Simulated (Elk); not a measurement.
**Short convergence ladders for Ag (Fm-3m, 1 atom in the cell)**

```
CELL_PARAMETERS angstrom
      0.00000     2.05523     2.05523
      2.05523     0.00000     2.05523
      2.05523     2.05523     0.00000
ATOMIC_POSITIONS crystal
  Ag 0.00000 0.00000 0.00000
```

Base method: PBE, all-electron FP-LAPW, Elk's shipped species files, APW+lo basis with extra local orbitals (Elk).

Base settings: xctype = 20; rgkmax = 8; stype = 3; swidth = 0.00367493 Ha; ngridk = 14 14 14; gmaxvr = 14 1/bohr; nxlo = 2; lorbcnd = true; rmtscf = 0.99; lmaxi = 2.

**The width of Fermi-Dirac smearing**

In this ladder: ngridk = 23 23 23.

Narrow widths need finer meshes than wide ones, so the last steps can hold mesh noise.

Only quantities that move along the ladder and can be compared are tabulated; pressure and forces are left out, as mesh noise rules them at narrow widths.

| swidth | free energy less the last step's (meV/atom) | energy extrapolated to zero width less the last step's (meV/atom) |
|---|---|---|
| 0.0367493 Ha | -549.87 | 134.13 |
| 0.0183747 Ha | -111.12 | 3.67 |
| 0.0110248 Ha | -40.18 | -2.46 |
| 0.00734986 Ha | -18.21 | -1.81 |
| 0.00367493 Ha | -4.16 | -0.52 |
| 0.00183747 Ha | 0.00 | 0.00 |

Widest swidth that holds the free energy within 5 meV/atom: not settled: the last two steps still differ by 4.2 meV/atom, over half the tolerance, so the ladder does not show it.

Widest swidth that holds the energy extrapolated to zero width within 2 meV/atom of the last step, with all finer ones: 0.00734986 Ha; the step before is off by 2.5 meV/atom.

The extrapolation to zero width removes most of the smearing's effect on the energy.

**The width of Methfessel-Paxton smearing**

In this ladder: stype = 1; ngridk = 23 23 23.

Narrow widths need finer meshes than wide ones, so the last steps can hold mesh noise.

Only quantities that move along the ladder and can be compared are tabulated; pressure and forces are left out, as mesh noise rules them at narrow widths.

```csv
swidth,total energy (no entropy term) less the last step's (meV/atom)
0.0367493 Ha,-1.02
0.0183747 Ha,0.04
0.0110248 Ha,1.24
0.00734986 Ha,0.78
0.00367493 Ha,0.12
0.00183747 Ha,0.00
```

Widest swidth that holds the total energy (no entropy term) within 0.5 meV/atom of the last step, with all finer ones: 0.00367493 Ha; the step before is off by 0.78 meV/atom.

On the base run: the starting cell has typed, rounded lattice constants, without a prior relaxation at this level. Its lattice was rescaled by up to half a per cent. Values depend on the basis (sphere radii, cutoffs, local orbitals), which need not be converged.

Left out of this page: 4 runs of the series outside the window shown, repeating another row's setting, or not comparable.
